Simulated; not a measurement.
# Band offsets of GaAs against AlP

Offsets in eV, GaAs less AlP, by the potential line-up in superlattices of n layers of AlP and m of GaAs; cells without a usable line-up are left out; lattices are PBE's; HSE06 edges stand on the PBE line-up; where a layer carries a field, the mean of both interfaces. Materials are held in the type named, stable or not.

Methods: PBE (plane waves to 420 eV, PAW); HSE06 (plane waves to 420 eV, PAW). Geometries and values that name no level are of the first. Spin–orbit coupling is left out; PBE gaps are too small against experiment. HSE06 ran on meshes of its own (5×5×4, 5×4×5, 6×6×2); its edges and gaps are taken over the mesh and over extra points off it, mostly where PBE has its edges.

```csv
type and plane,in-plane lattice,n/m,interfaces,ΔEv PBE,ΔEc PBE,ΔEv HSE06,ΔEc HSE06
(1) zinc blende (001),AlP,6/6,left-anion,+1.04,-0.26,+1.12,+0.02
(2) zinc blende (001),AlP,6/6,left-cation,+1.07,-0.23,+1.15,+0.05
(3) zinc blende (001),AlP,6/6,plain,+1.05,-0.25,+1.13,+0.04
(4) zinc blende (001),GaAs,6/6,left-anion,+0.55,-0.50,+0.62,-0.25
(5) zinc blende (001),GaAs,6/6,left-cation,+0.59,-0.47,+0.66,-0.22
(6) zinc blende (001),GaAs,6/6,plain,+0.57,-0.48,+0.64,-0.23
(7) zinc blende (110),AlP,7/7,plain,+1.15,-0.17,+1.22,+0.06
(8) zinc blende (111),AlP,4/5,plain,+1.15,[?],+1.24,[?]
```

**Question.** Complete the blanks.

**Answer.** 
- (8) zinc blende (111), ΔEc PBE: -0.14
- (8) zinc blende (111), ΔEc HSE06: +0.12
